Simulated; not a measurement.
**Response to strain in TiC**

The parent structure is TiC in the rock salt structure (space group Fm-3m, No. 225; a = 4.333 Å; relaxed with 0.1 eV smearing). Axes: x, y, z lie along the cube axes.

Strains are applied to the cell and any free atomic positions relax; under biaxial strain the out-of-plane vector relaxes too; under stress the whole cell relaxes.

Levels (PAW): PBE (420 eV, no spin-orbit coupling); r2SCAN (500 eV, no spin-orbit coupling).

The base cell above is that of PBE; each level relaxes its own structures.

Notes on the quantities. energy relative to the base: free energy F.

```json
[
 {"case": "biaxial strain +4.98 %, plane normal [001], relaxed out of plane", "energy relative to the base, PBE": "+76 meV/atom", "energy relative to the base, r2SCAN": "+79 meV/atom"},
 {"case": "biaxial strain +1.16 %, plane normal [111], relaxed out of plane", "energy relative to the base, PBE": "+4.4 meV/atom", "energy relative to the base, r2SCAN": "+4.8 meV/atom"},
 {"case": "isotropic strain −1.19 %", "energy relative to the base, PBE": "+11 meV/atom", "energy relative to the base, r2SCAN": "+11 meV/atom"},
 {"case": "isotropic strain +2.86 %", "energy relative to the base, PBE": "+54 meV/atom", "energy relative to the base, r2SCAN": "+56 meV/atom"},
 {"case": "isotropic strain +3.02 %", "energy relative to the base, PBE": "+60 meV/atom", "energy relative to the base, r2SCAN": "+62 meV/atom"},
 {"case": "uniaxial strain ε_xx = −0.93 %", "energy relative to the base, PBE": "+1.5 meV/atom", "energy relative to the base, r2SCAN": "+1.5 meV/atom"},
 {"case": "uniaxial strain ε_xx = −0.67 %", "energy relative to the base, PBE": "+0.8 meV/atom", "energy relative to the base, r2SCAN": "+0.8 meV/atom"},
 {"case": "uniaxial strain ε_xx = +3.52 %", "energy relative to the base, PBE": "+18 meV/atom", "energy relative to the base, r2SCAN": "+18 meV/atom"},
 {"case": "uniaxial strain ε_yy = −5.97 %", "energy relative to the base, PBE": "+72 meV/atom", "energy relative to the base, r2SCAN": "+75 meV/atom"},
 {"case": "uniaxial strain ε_yy = −0.51 %", "energy relative to the base, PBE": "+0.4 meV/atom", "energy relative to the base, r2SCAN": "+0.4 meV/atom"},
 {"case": "uniaxial stress, 0.5 GPa compression along x", "energy relative to the base, PBE": "0.0 meV/atom", "energy relative to the base, r2SCAN": "0.0 meV/atom"},
 {"case": "tensor shear ε_xy = −0.49 %", "energy relative to the base, PBE": "+0.5 meV/atom", "energy relative to the base, r2SCAN": "+0.6 meV/atom"}
]
```

The two levels differ by at most about 2.8 meV/atom. They put the cases in the same order.

Beyond what the load breaks, stability against distortions was not tested. The final runs are not spin-polarised.
